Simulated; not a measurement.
CsCl-type FeAl was calculated with revPBE (plane waves, PAW).

Numerical settings: plane-wave cutoff 520 eV, 18×18×18 k mesh, Fermi–Dirac smearing 0.05 eV, no spin polarisation, scalar-relativistic PAW data made under PBE.

The volume scan:

```
V (Å³/atom)  E − E_lowest (meV/atom)
-----------  -----------------------
11.290                         25.93
11.530                         11.12
11.770                          2.69
12.010                          0.00
12.250                          2.48
12.491                          9.62
12.731                         20.96
```

**Question.** Estimate the bulk modulus and its pressure derivative from these points.

**Answer.** V0 = 12.011 Å³/atom, B0 = 172 GPa, B′ = 4.2 (fit to the energies at full precision).

Measured, for comparison: bulk modulus 152 GPa (room temperature, not corrected to a static lattice; as tabulated in Yamada et al. (2019), arXiv:1910.09660); equilibrium volume per atom 12.32 Å³/atom (room temperature, not corrected to a static lattice; as tabulated in Liu et al. (2023), doi:10.1107/s2414314623010659). Computed (rounded) less measured: bulk modulus +13 %, equilibrium volume per atom -2.5 %.

Computed values are for the static lattice.

The result took about 40 core-seconds (a rough figure).

The program is a first-principles code.
